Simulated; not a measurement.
Starting geometry of a relaxation of a model of amorphous Si$_{24}$O$_{49}$Zn, as a machine-learned potential (CHGNet) left it. It is a model cell: composition and starting density were chosen by hand, and all elements were melted together.

```
CELL_PARAMETERS angstrom
     10.36299     0.00000     0.00000
      0.00000    10.36299     0.00000
      0.00000     0.00000    10.36299
ATOMIC_POSITIONS crystal
  Si 0.29082 0.39898 0.63216
  Si 0.19597 0.66068 0.29153
  Si 0.54059 0.32314 0.01293
  Si 0.14172 0.99186 0.94437
  Si 0.16113 0.21392 0.26824
  Si 0.09669 0.72096 0.82126
  Si 0.50056 0.03221 0.36328
  Si 0.66820 0.79795 0.63759
  Si 0.78375 0.96222 0.46730
  Si 0.71356 0.40644 0.77072
  Si 0.08946 0.58053 0.54791
  Si 0.27174 0.94136 0.21594
  Si 0.71916 0.64187 0.13655
  Si 0.50796 0.05089 0.63718
  Si 0.46141 0.53786 0.20455
  Si 0.40493 0.31377 0.36929
  Si 0.75448 0.19479 0.59313
  Si 0.81087 0.67479 0.87511
  Si 0.33921 0.18903 0.84600
  Si 0.90716 0.16107 0.35507
  Si 0.96681 0.17738 0.07266
  Si 0.78990 0.36086 0.12302
  Si 0.92971 0.55248 0.30264
  Si 0.51753 0.57500 0.68173
  O  0.80387 0.29338 0.70505
  O  0.65465 0.99931 0.37877
  O  0.42539 0.22047 0.97629
  O  0.73967 0.72916 0.00783
  O  0.14128 0.44017 0.60320
  O  0.73870 0.49977 0.07384
  O  0.76523 0.81525 0.51299
  O  0.19949 0.63258 0.44607
  O  0.43126 0.01036 0.50457
  O  0.48759 0.44196 0.32724
  O  0.87567 0.40957 0.25190
  O  0.88370 0.29652 0.00928
  O  0.12912 0.87693 0.83867
  O  0.10422 0.23550 0.12345
  O  0.35755 0.31215 0.51884
  O  0.64833 0.28212 0.12378
  O  0.56171 0.69342 0.58927
  O  0.20336 0.12155 0.88111
  O  0.61873 0.34459 0.87986
  O  0.37154 0.53330 0.64176
  O  0.32089 0.60464 0.21373
  O  0.19901 0.81582 0.27354
  O  0.79890 0.52384 0.82811
  O  0.99792 0.04321 0.99588
  O  0.61886 0.45673 0.65478
  O  0.48533 0.18564 0.32999
  O  0.96220 0.70028 0.89914
  O  0.80229 0.23748 0.44670
  O  0.80697 0.04649 0.60262
  O  0.45970 0.45382 0.06637
  O  0.82214 0.65955 0.25528
  O  0.42720 0.94462 0.25249
  O  0.06688 0.59106 0.23235
  O  0.57236 0.64911 0.19570
  O  0.07473 0.68367 0.66647
  O  0.95762 0.55599 0.45958
  O  0.23859 0.94714 0.06196
  O  0.59035 0.92659 0.68277
  O  0.04747 0.22848 0.37665
  O  0.52094 0.61674 0.83242
  O  0.21261 0.06765 0.28723
  O  0.41326 0.08705 0.75428
  O  0.30518 0.32221 0.76876
  O  0.19956 0.63010 0.89252
  O  0.59770 0.17811 0.60580
  O  0.87222 0.15591 0.20025
  O  0.75770 0.76157 0.75806
  O  0.91013 0.00410 0.38436
  O  0.27266 0.32135 0.28344
  Zn 0.36734 0.59869 0.91416
```

Computed with PBE, scalar-relativistic without spin-orbit coupling (plane waves to 420 eV, PAW). Sampling: the zone centre alone; Fermi-Dirac width 0.02 eV; no spin polarisation. The cell is held.

Bonds are counted up to Si-Si 2.60 Å, Si-O 1.90 Å, Si-Zn 2.56 Å, O-O 1.58 Å, O-Zn 2.26 Å, Zn-Zn 2.68 Å. Two cations that share two anions don't count as bonded, nor two that share one unless they lie closer than Si-Si 2.38 Å, Si-Zn 2.49 Å, Zn-Zn 2.61 Å.

What does the relaxation do?

The energy falls by 1 meV/atom in 10 steps, and the largest force component goes from 0.22 to 0.024 eV/Å. The calculation finished and met its thresholds. Stress components of up to 2.3 GPa stay. Mean coordination at one set of cut-offs (metal atoms count anions alone where O, N, F or Cl are present): Si 4.00 to 4.00, O 2.00 to 2.00, Zn 2.00 to 2.00.

How do the atoms move (Å, apart from the cell's own change and a common shift)?


```tsv
atom	dx	dy	dz
Zn74	-0.07	0.15	-0.17
O68	-0.08	0.05	0.09
O51	-0.05	0.09	-0.01
O40	0.03	-0.09	-0.03
Si22	0.03	-0.09	0.02
O70	-0.02	0.08	-0.02
O30	-0.01	-0.08	0.03
O71	-0.07	0.01	0.04
Si13	-0.02	-0.07	0.03
O46	0.01	-0.02	-0.08
O61	0.05	-0.02	-0.06
O41	-0.03	0.07	0.02
O49	0.04	0.07	0.00
O39	0.05	-0.02	0.06
O54	0.03	-0.06	0.04
O67	0.02	0.05	0.05
O28	-0.02	-0.05	0.05
O55	-0.03	-0.05	0.04
O73	0.00	-0.02	0.06
O62	0.00	0.07	-0.01
O66	-0.04	0.04	-0.03
O31	0.03	0.02	0.05
O37	0.01	0.02	-0.05
Si8	-0.02	0.05	0.02
Si12	0.02	-0.02	-0.05
O72	-0.03	0.00	-0.04
Si15	0.00	-0.05	0.01
Si14	-0.03	0.04	-0.02
O26	-0.03	-0.04	0.01
O65	0.02	-0.02	-0.04
Si6	-0.04	0.03	0.00
O69	-0.02	0.03	-0.03
O36	0.03	-0.02	-0.04
Si16	0.01	-0.02	0.04
O34	0.00	-0.01	0.05
O25	-0.01	0.03	-0.03
O27	0.03	-0.03	0.00
Si18	-0.04	0.01	0.02
O63	0.02	-0.04	0.00
O35	0.03	-0.03	0.01
O58	-0.02	-0.04	0.00
O29	0.04	0.00	-0.02
O45	0.00	-0.04	0.00
Si21	0.03	0.00	-0.02
Si1	0.03	0.01	0.02
O47	0.03	0.00	0.02
O53	0.01	0.03	-0.02
Si24	0.01	0.03	0.00
O59	-0.01	-0.03	0.01
Si3	0.03	-0.02	0.00
Si23	-0.01	-0.03	0.02
O33	-0.03	0.00	-0.01
Si4	0.02	0.00	-0.02
Si17	-0.02	0.02	-0.02
O48	0.03	-0.01	0.01
O32	0.00	0.03	-0.01
Si5	0.02	-0.02	0.00
Si19	0.01	0.03	0.01
O44	0.01	0.03	0.01
O42	0.00	0.03	0.00
O52	-0.01	0.01	-0.02
Si2	0.00	-0.02	-0.02
O60	0.00	-0.02	0.02
O64	0.01	-0.02	0.02
Si10	0.01	0.02	0.01
O38	0.02	-0.01	0.00
O56	0.01	-0.01	-0.02
O57	-0.01	-0.01	0.01
Si7	-0.02	-0.01	0.00
O43	0.00	0.00	-0.02
Si11	0.02	-0.01	-0.01
O50	0.01	-0.01	0.01
Si20	0.00	0.01	-0.01
Si9	-0.01	0.01	-0.01
```
